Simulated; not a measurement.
Consider this model of amorphous Hf22O46 on rock-salt TiN (001). The frame is taken from a snapshot of dynamics held at 300 K (mean kinetic temperature of the stretch 319 K), run with the CHGNet potential and a short-range wall. O and N atoms were pushed apart under 1.9 Å during the dynamics, to hinder bonds among them. The film was packed at a set density and make-up, and crystal atoms are held in the hot stages. The stretch lasted under a few ps.

```
Hf11Ti18N18O23
1.0
    9.00904     0.00000     0.00000
    0.00000     9.00904     0.00000
    0.00000     0.00000    19.39950
N Ti Hf O
36 36 22 46
Cartesian
  1.61638   1.61617   0.24096
  1.58392   4.64702   0.61405
  1.65648   7.60353   0.16332
  4.72811   1.54007   0.41856
  4.71351   4.73135   0.36677
  4.68231   7.49340   0.35649
  7.62220   1.53737   0.20265
  7.76787   4.62022   0.38863
  7.69577   7.63499   0.07091
  0.21302   0.08846   2.35258
  0.15360   2.92508   2.50998
  0.16939   6.11248   2.39289
  3.21679   0.10332   2.44403
  3.20515   3.11867   2.41196
  3.12079   6.12006   2.47415
  6.15470   8.99548   2.44913
  6.08257   3.09135   2.53656
  6.22046   5.99449   2.41153
  1.55051   1.61376   4.52253
  1.66814   4.50546   4.57297
  1.56575   7.57681   4.53713
  4.67733   1.45128   4.58546
  4.56692   4.62502   4.54798
  4.56311   7.58474   4.64719
  7.60378   1.53955   4.51653
  7.68755   4.52527   4.59291
  7.55462   7.48687   4.49153
  8.97155   0.05398   6.60801
  8.98735   3.19587   6.85245
  8.95644   6.05268   6.71081
  2.92373   0.10203   6.67847
  3.12704   3.13595   6.47478
  3.07802   5.90296   6.77079
  5.97910   0.08487   6.57680
  6.02934   3.02569   6.52677
  6.04423   6.07030   6.63956
  0.05116   0.09882   0.17681
  0.13097   3.05416   0.51461
  0.10769   6.01814   0.49170
  3.10149   0.10141   0.34151
  3.23581   3.10918   0.33394
  3.13684   6.11984   0.37092
  6.04544   0.04739   0.31821
  6.24836   3.18367   0.48600
  6.24551   6.22615   0.32149
  1.78173   1.61014   2.34226
  1.62951   4.60976   2.59691
  1.57168   7.65517   2.47344
  4.70837   1.54624   2.43169
  4.67596   4.60421   2.51352
  4.62467   7.71074   2.47338
  7.68823   1.42736   2.40379
  7.62758   4.49115   2.53782
  7.65867   7.55729   2.31052
  0.02106   0.05267   4.46962
  0.02301   3.03136   4.63033
  0.12701   6.03598   4.43678
  2.99521   0.07651   4.63722
  3.16468   2.95501   4.50753
  3.09282   5.97002   4.55143
  6.13717   8.99460   4.58990
  6.13721   3.05161   4.60150
  6.08113   6.05082   4.65082
  1.51652   1.58043   6.56105
  1.69502   4.63534   6.69430
  1.52481   7.51971   6.59455
  4.63222   1.51831   6.74530
  4.62899   4.54817   6.69032
  4.39535   7.64722   6.59166
  7.55933   1.47051   6.78521
  7.52633   4.65015   6.64547
  7.51349   7.57837   6.54087
  7.59471   8.57659  13.94748
  1.58996   7.57976  12.21194
  6.20844   3.24960  14.03719
  1.76504   1.67751  17.41960
  2.21638   4.28019  11.59264
  8.91966   2.96915   9.01824
  2.91960   3.01975  14.45835
  8.97769   5.05920  14.94776
  4.93659   4.59009  17.58997
  2.17928   7.38104  17.31110
  7.27616   8.75969  10.42060
  4.33895   6.18383  14.20282
  7.34671   1.89585  16.90395
  4.56787   0.20099  12.44621
  0.10942   6.22363   9.02874
  8.79576   2.13341  12.26954
  7.11538   5.46111  11.73487
  5.41507   2.77308   9.81465
  4.49521   0.35077  16.03747
  2.91452   0.14112   9.07120
  7.78959   7.52611  17.01685
  4.05437   5.87604   9.58071
  5.52167   6.08379  10.84987
  3.18106   3.11952  17.81396
  1.38109   3.79754  15.45901
  6.17427   0.07311  17.41768
  0.35025   0.00914  12.96263
  7.09535   1.44768  13.36594
  4.18539   1.67418   8.59629
  4.50336   4.33190  15.28715
  1.58358   2.65305  12.95941
  8.69869   6.53714  10.98659
  6.64937   7.96835  12.11920
  0.00795   2.62410  17.74592
  7.45877   6.87629  15.16315
  1.48309   7.75967   8.82456
  4.30598   2.04756  13.35935
  6.57521   3.51339  11.22649
  3.72861   3.64244  10.68963
  3.57086   7.45268  15.82010
  8.02551   0.35063  15.74384
  6.40564   6.06306  17.62931
  7.62013   4.64014   8.76807
  5.90854   5.43463  13.34664
  5.39914   8.48857  14.27981
  2.48077   6.22813  10.98107
  5.48995   0.78144  10.73242
  1.43837   1.53887   8.55432
  7.46374   7.57521   8.93473
  3.17146   4.83676  13.29500
  0.49821   8.92860  17.51744
  8.71463   1.12057  10.60733
  0.33517   3.63841  10.97408
  1.45276   4.68706   8.86800
  7.06573   1.97383   8.75276
  3.34379   5.84940  17.73764
  7.48009   3.64372  15.59661
  2.74716   1.26921  15.47207
  6.00354   3.00096  17.96847
  2.91451   0.13847  11.13904
  3.27449   0.21157  17.73267
  0.76678   6.25834  13.46001
  4.25401   7.58732   8.66651
  3.35853   7.65086  13.12861
  4.83890   4.43669   8.54868
  0.48336   6.23065  16.73796
  5.60860   1.90572  15.58451
  8.08388   4.02509  13.22826
```

All values below come from PBE, scalar-relativistic without spin-orbit coupling (plane waves to 420 eV, PAW). Sampling: a 2×2×1 Γ-centred mesh; Fermi-Dirac width 0.1 eV; no spin polarisation.

Q: What static pressure (without the ions' kinetic part) does the frame have on this sampling and cutoff?

A: 2.34 GPa

Q: Which atoms bear the largest forces, and how large is the r.m.s. force component?

A: N33 (2.45 eV/Å along [0.14, 0.97, -0.20]), Ti69 (2.36 eV/Å along [0.56, -0.65, 0.52]), O109 (2.23 eV/Å along [0.61, -0.35, -0.71]), N2 (2.21 eV/Å along [0.33, -0.37, -0.87]), N29 (1.98 eV/Å along [0.29, -0.86, -0.41]), Ti65 (1.91 eV/Å along [-0.52, -0.85, -0.02]), Hf76 (1.90 eV/Å along [-0.17, 0.98, -0.09]), Hf91 (1.89 eV/Å along [0.68, -0.73, -0.06]). The r.m.s. component is 0.73 eV/Å.
